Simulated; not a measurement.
# BP: pressure series

The reference is BP in the zinc blende structure (space group F-43m, No. 216).

BP has the cubic space group F-43m (No. 216), the zinc blende structure, Pearson symbol cF8. Conventional cell: a = 4.5485 Å, b = 4.5485 Å, c = 4.5485 Å, α = 90.00°, β = 90.00°, γ = 90.00°. P on 4c sees 4 B at 1.970 Å (tetrahedral). B on 4a is surrounded by 4 P at 1.970 Å (tetrahedral). (Neighbours: up to the widest gap in distance over summed covalent radii, below 1.35, at either atom.)
(The calculation used a cell of 2 atoms; values per cell refer to that cell.)

Cell and atoms are relaxed at each pressure.

Levels (PAW): PBE (420 eV, scalar-relativistic without spin-orbit coupling); r2SCAN (500 eV, spin-orbit coupling left out).

The base cell above is that of PBE; each level relaxes its own structures.

```tsv
case	smallest direct gap, PBE	smallest direct gap, r2SCAN
pressure −2 GPa	3.38 eV	?
pressure −1 GPa	3.39 eV	?
pressure 1.8 GPa	3.41 eV	3.62 eV
pressure 4.2 GPa	3.43 eV	3.64 eV
pressure 9 GPa	3.47 eV	3.68 eV
pressure 18 GPa	3.55 eV	3.76 eV
pressure 30 GPa	3.65 eV	?
pressure 45 GPa	3.77 eV	3.98 eV
pressure 60 GPa	3.89 eV	?
```

Task: Some entries are withheld; estimate them.

Result: 
- pressure −2 GPa, smallest direct gap, r2SCAN: 3.58 eV
- pressure −1 GPa, smallest direct gap, r2SCAN: 3.59 eV
- pressure 30 GPa, smallest direct gap, r2SCAN: 3.86 eV
- pressure 60 GPa, smallest direct gap, r2SCAN: 4.11 eV

PBE lies below r2SCAN in every row, by about 0.2 eV. They put the cases in the same order.

Load acts through the strain it causes; cell and atoms are relaxed under it. No phonon test of stability was made. Competing high-pressure phases were not computed.
